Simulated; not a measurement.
Consider this model of amorphous Hf18O39Al2.

```
CELL_PARAMETERS angstrom
      9.46009     0.10275     0.10431
      0.10275     8.98274    -0.02353
      0.10431    -0.02353     8.88315
ATOMIC_POSITIONS crystal
  Hf 0.37196 0.16859 0.90118
  Hf 0.62828 0.77108 0.34290
  Hf 0.42029 0.01792 0.22008
  Hf 0.59183 0.63405 0.98286
  Hf 0.73782 0.96291 0.01975
  Hf 0.68074 0.07937 0.56935
  Hf 0.84378 0.77021 0.67434
  Hf 0.01401 0.74628 0.16204
  Hf 0.50557 0.39576 0.59804
  Hf 0.56652 0.35073 0.16579
  Hf 0.84294 0.45672 0.41232
  Hf 0.28766 0.66574 0.42981
  Hf 0.09029 0.39426 0.67988
  Hf 0.99597 0.08491 0.84570
  Hf 0.07588 0.98842 0.50343
  Hf 0.23271 0.32090 0.32865
  Hf 0.89996 0.35550 0.07137
  Hf 0.23249 0.82938 0.86670
  O  0.25904 0.53800 0.24922
  O  0.97903 0.31629 0.85985
  O  0.46671 0.32815 0.37552
  O  0.56670 0.55119 0.74923
  O  0.11484 0.34100 0.12871
  O  0.59674 0.02603 0.37082
  O  0.40027 0.82463 0.33550
  O  0.79514 0.02053 0.78341
  O  0.04155 0.17525 0.62602
  O  0.03949 0.90158 0.98941
  O  0.22289 0.05435 0.79489
  O  0.82490 0.84533 0.19927
  O  0.50151 0.18733 0.70652
  O  0.71052 0.31765 0.54966
  O  0.76254 0.75506 0.89086
  O  0.76851 0.31138 0.25884
  O  0.86647 0.97506 0.49391
  O  0.57603 0.12946 0.04195
  O  0.43787 0.48295 0.02772
  O  0.61880 0.58170 0.22148
  O  0.78745 0.66791 0.47058
  O  0.49768 0.61888 0.49127
  O  0.27698 0.44294 0.55139
  O  0.25792 0.35900 0.85144
  O  0.29547 0.76582 0.64264
  O  0.44523 0.77377 0.86942
  O  0.31701 0.97436 0.03409
  O  0.87877 0.12885 0.04658
  O  0.57243 0.84850 0.11918
  O  0.71349 0.43423 0.99249
  O  0.03964 0.87144 0.69782
  O  0.10612 0.79656 0.36087
  O  0.62285 0.85465 0.61319
  O  0.03843 0.38103 0.43987
  O  0.96072 0.57196 0.67173
  O  0.23225 0.09236 0.36860
  O  0.36230 0.24133 0.13921
  O  0.92410 0.55059 0.20570
  O  0.15925 0.64388 0.98808
  Al 0.48857 0.72471 0.67549
  Al 0.24584 0.46912 0.03857
```

Methods: PBE, scalar-relativistic without spin-orbit coupling; r2SCAN, scalar-relativistic without spin-orbit coupling; HSE06, scalar-relativistic without spin-orbit coupling. Neutral PBE cell, which sets geometry, pressure and energy: sampling: a 2×2×2 Γ-centred mesh; Fermi-Dirac width 0.02 eV; no spin polarisation. Exact exchange is cut at the faces of this 9 Å cell, which leaves hybrid gaps a finite-size error.

It comes from a melt-quench run on a machine-learned potential (CHGNet), relaxed afterwards by DFT. O atoms were pushed apart during the dynamics, to hinder bonds among them. The hot cell started wider than the set density and was brought back towards it in steps. It is the lowest in DFT energy of 2 quenches. It is a model cell: composition and starting density were chosen by hand, and all elements were melted together. No dispersion term was used. The quench was far faster than any real one, so the model tends to hold more defects than a real film. A cell of this size samples the disorder only roughly. The volume was held where the preparation left it and the shape relaxed.

Q: Give the pressure, the energy against reference phases and the spacing of the highest filled and lowest empty levels.

A: 
```yaml
Pressure on a 2×2×2 Γ-centred mesh: -0.32 GPa
Largest force and stress component on that mesh (the relaxation ran on the zone centre alone): 0.08 eV/Å and 0.4 GPa
Energy relative to HfO2 (P2_1/c) + corundum (lowest mix at this level among the phases computed, not always the ambient ones): 0.188 eV/atom
Level gap on a 2×2×2 Γ-centred mesh (PBE): 3.68 eV
Level gap at the zone centre (PBE): 3.81 eV
Level gap at the zone centre (r2SCAN): 4.28 eV
Level gap at the zone centre (HSE06): 5.38 eV
Distance between the nearest levels spread over more than a fifth of the atoms or a third of the atoms of their main element (six at least) (PBE, zone centre): 4.08 eV
```

Q: At PBE and the zone centre, how localised are the states just below and above the Fermi level (participation number: the atoms over which a state spreads)?

A: The highest filled state is spread over 7.8 atoms' worth, largest on O48, with weights by element (charge in smoothed Voronoi cells) O 0.96, Hf 0.04, Al 0.00. The lowest empty state is spread over 19.8 atoms' worth, largest on Hf15, with weights by element (charge in smoothed Voronoi cells) Hf 0.54, O 0.45, Al 0.01.

At PBE the levels at the filled edge of the gap are localised (band-tail or defect states), and the nearest spread-out levels lie 4.1 eV apart at the zone centre.

Neighbours within Hf-Hf 3.34 Å, Hf-O 2.62 Å, Hf-Al 3.00 Å, O-O 1.58 Å, O-Al 2.24 Å, Al-Al 2.66 Å count as bonded. Two cations that share two anions don't count as bonded, nor two that share one unless they lie closer than Hf-Hf 3.25 Å, Hf-Al 2.92 Å, Al-Al 2.59 Å.

Added carriers, by PBE, scalar-relativistic without spin-orbit coupling on the zone centre alone. Charged cells keep the cell fixed and stand in a uniform background, with no image correction, at a width of 0.01 eV; where the count is odd the moment is locked at 1 μB, unless the neutral cell bore moments. Each starts from the undistorted neutral geometry alone. PBE's self-interaction favours spread-out carriers, so it can miss traps that a hybrid finds.

Q: What happens at PBE when the cell takes an extra electron and the atoms relax?

A: Relaxation lowers the charged cell by 0.27 eV. The largest moves are O35 0.19 Å, Hf15 0.18 Å, O43 0.17 Å, O54 0.11 Å. The level that holds the added charge spreads over 4.9 atoms' worth, most on Hf15 (weight 0.43): a localised (trapped) carrier, which neighbours of that atom can share. No bond crosses its cut-off with a change of over 0.15 Å (metal-metal contacts aside). Made neutral again at that geometry, the cell lies +0.51 eV from the neutral start.

Q: What happens at PBE when the cell takes a hole and the atoms relax?

A: Relaxation lowers the charged cell by 0.19 eV. The largest moves are O48 0.15 Å, Hf2 0.11 Å, Hf4 0.10 Å, Hf17 0.09 Å. The level that was emptied spreads over 4.1 atoms' worth, most on O48 (weight 0.38): a localised (trapped) carrier, which neighbours of that atom can share. No bond crosses its cut-off with a change of over 0.15 Å (metal-metal contacts aside). Made neutral again at that geometry, the cell lies +0.55 eV from the neutral start.
